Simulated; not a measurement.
Hf_Si in beta Si3N4: one set of geometries, relaxed with PBE, evaluated (PAW, plane waves to 420 eV, 500 eV under r2SCAN) with PBE, r2SCAN.

Set-up: 84-site cell; 2×2×2 shifted k-points; start: the Si(1,4-fold) site; charged states image-corrected; no spin–orbit coupling; not converged in cell size; flagged in the runs: a doubtful potential alignment, a host whose relaxation on this sampling wasn't shown to rest, a strain field that reaches the edge of the cell.

```csv
quantity,PBE,r2SCAN
host gap (eV),4.25,4.90
ε(0/−1) above the VBM (eV),3.86,4.21
"neutral formation energy against hcp Hf, silicon (eV)",0.69,0.30
largest moment on one atom at charge −1 (μB),0.12,0.13
```

PBE narrows the gap by 0.65 eV against r2SCAN, the highest level run, and puts the levels 0.35 eV lower above the valence-band maximum on average.

The program is a quantum-chemistry and plane-wave code.
